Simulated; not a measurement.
ZrO2 (P4₂/nmc, No. 137; high-temperature phase), relaxed (plane waves) with several semilocal functionals. Each gives its own volume and its own bulk modulus:

```json
[
 {"level": "PBEsol-D3(BJ)", "V0 (Å³/atom)": "10.874", "bulk modulus (GPa)": "197.8", "ln V0": "2.3864", "ln B0": "5.2873"},
 {"level": "r²SCAN-D4", "V0 (Å³/atom)": "11.223", "bulk modulus (GPa)": "184.3", "ln V0": "2.4180", "ln B0": "5.2166"},
 {"level": "r²SCAN", "V0 (Å³/atom)": "11.299", "bulk modulus (GPa)": "181.1", "ln V0": "2.4247", "ln B0": "5.1990"},
 {"level": "PBE-D4", "V0 (Å³/atom)": "11.327", "bulk modulus (GPa)": "164.4", "ln V0": "2.4272", "ln B0": "5.1023"},
 {"level": "PBE", "V0 (Å³/atom)": "11.545", "bulk modulus (GPa)": "156.0", "ln V0": "2.4463", "ln B0": "5.0499"},
 {"level": "RPBE", "V0 (Å³/atom)": "11.899", "bulk modulus (GPa)": "131.9", "ln V0": "2.4765", "ln B0": "4.8820"}
]
```

Problem. Fit a straight line to ln B0 against ln V0. What does it predict for PBEsol, whose volume is 11.087 Å³/atom?

Solution. With x = ln V0 and y = ln B0: means 2.42985 and 5.12285; Σ(Δx Δy) = -0.02103, Σ(Δx²) = 0.004509, so the slope is -4.66. At x = 2.4058 the line gives y = 5.12285 + (-4.66) × (2.4058 − 2.42985) = 5.2349, or 187.7 GPa. The run with PBEsol gives 183.6 GPa, -2.2 % from the line. The rows used scatter about it by up to 5.4 %, while the largest value lies 50 % above the smallest. For comparison, PBE's own equation of state has B′ = 6.4, the slope −d ln B/d ln V at a fixed functional; the two needn't agree, since functionals also differ at one volume.

The program's density-functional and Hartree–Fock values are scalar-relativistic unless marked +SOC, with PAW data made under PBE.

The program is a quantum-chemistry and plane-wave code.
